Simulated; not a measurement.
# A computed series for Al: thickness series

Base system: Al in the fcc (Cu type) structure (space group Fm-3m, No. 225).

```
Al
1.0
    0.00000     2.01999     2.01999
    2.01999     0.00000     2.01999
    2.01999     2.01999     0.00000
Al
1
Direct
  0.00000   0.00000   0.00000
```

Cartesian axes are those of the cell as printed.

Free-standing slabs (1 atom(s) a layer) normal to [111] with 15 Å of vacuum; in-plane cell held at bulk.

Computed with PBE (PAW, no spin-orbit coupling), earlier PAW set.

Notes on the quantities. excess energy per area of both faces: slab less bulk energy over the cell's area: twice a surface energy; uncertain by up to 0.2 J/m²; layer's space group: with vacuum.

```tsv
variant	excess energy per area of both faces	layer's space group	thickness between the outermost nuclei
1 layer	–	P6/mmm (No. 191)	–
2 layers	1.61 J/m²	P-3m1 (No. 164)	2.41 Å
3 layers	1.6 J/m²	P-3m1 (No. 164)	4.66 Å
4 layers	1.7 J/m²	P-3m1 (No. 164)	7.05 Å
5 layers	1.7 J/m²	P-3m1 (No. 164)	9.47 Å
6 layers	1.7 J/m²	P-3m1 (No. 164)	11.74 Å
7 layers	1.7 J/m²	P-3m1 (No. 164)	14.01 Å
```

Slab and bulk use different k-meshes, which limits the precision of the excess energy. Stability against distortions was not tested.
